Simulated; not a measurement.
Consider the formation energy of PtGe2 (Pnnm) from the elements. Reaction: 2 Ge (diamond) + Pt (fcc) → PtGe2 (Pnnm). A negative value means that the right-hand side lies lower. The value is per atom of the solid.

PtGe2 (Pnnm), 6 atoms in the cell; this is a cell from a database of computed structures that this text hasn't matched to a measured one, k-point mesh 12×6×6 on the run's own vectors.
```
PtGe2
1.0
    0.00000     0.00000     2.99931
    5.82359     0.00000     0.00000
    0.00000     6.27282     0.00000
Ge Pt
4 2
Direct
  0.00000   0.83071   0.37232
  0.00000   0.16929   0.62768
  0.50000   0.33071   0.12768
  0.50000   0.66929   0.87232
  0.00000   0.00000   0.00000
  0.50000   0.50000   0.50000
```

Ge (diamond, Fd-3m), 2 atoms in the cell, k-point mesh 10×10×10 on the run's own vectors. Conventional cell: a = b = c = 5.760 Å, α = β = γ = 90.00°.

Pt (fcc, Fm-3m), 1 atom in the cell, k-point mesh 26×26×26 on the run's own vectors. Conventional cell: a = 3.9722 Å, b = 3.9722 Å, c = 3.9722 Å, α = 90.00°, β = 90.00°, γ = 90.00°.

All numbers come from an electronic-structure code, plane waves with PAW, the program's default PAW set, cutoff 420 eV. The structures are at rest with PBE. Neutral cells; Fermi-Dirac smearing of at most 0.10 eV in the solids, energies taken to zero width. A dispersion term (D3(BJ), or D4 for r2SCAN) was computed beside these levels and is taken off wherever the name lacks it. Nuclei at rest; no vibrational terms. The structures are the rest points that the relaxations reached, not proven lowest. The runs are scalar-relativistic, without spin-orbit coupling.

### Question
Estimate the value that PBE returns for this input.

### Answer
-0.34 eV/atom, for 2 Ge (diamond) + Pt (fcc) → PtGe2 (Pnnm).
